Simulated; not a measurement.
The parent structure is BN (space group P6_422, No. 181; a hypothetical phase, not in the database extracts checked).

Space group P6₄22 (No. 181); a = 2.595 Å, b = 2.595 Å, c = 5.797 Å, α = 90.00°, β = 90.00°, γ = 120.00°

```
atom  site  symmetry       x       y       z
----  ----  --------  ------  ------  ------
B       3d       222  0.5000  0.0000  0.5000
N       3c       222  0.5000  0.0000  0.0000
```

Computed with DFT with PBEsol, PAW potentials and a 420 eV plane-wave cutoff, scalar-relativistic without spin-orbit coupling.

Carriers are added at fixed cell with a uniform background; the Fermi–Dirac width is that of 300 K.

One change was made to it. Results:

```csv
quantity,base,after
Fermi level relative to the doped band's edge (positive inside the band; to 0.05 eV),–,+0.65 eV
gap between the host's bands,3.60 eV,3.65 eV
gap character,"indirect, Γ → M","indirect, Γ → M"
```

**Question.** What was done to the base?
(A) electrons 3.0×10^21 cm⁻³
(B) electrons 2.0×10^21 cm⁻³
(C) holes 3.0×10^21 cm⁻³

**Answer.** C, holes 3.0×10^21 cm⁻³. For comparison, the gap between the host's bands in the other runs: electrons 2.0×10^21 cm⁻³ gives 3.59 eV; electrons 3.0×10^21 cm⁻³ gives 3.59 eV.

Charged cell with a jellium background: band edges are those of the host's band count, energies are not comparable with the neutral cell, and many-body gap narrowing is missing. No phonon test of stability was made. The base started in P3_121 and relaxed to P6_422 at this level.
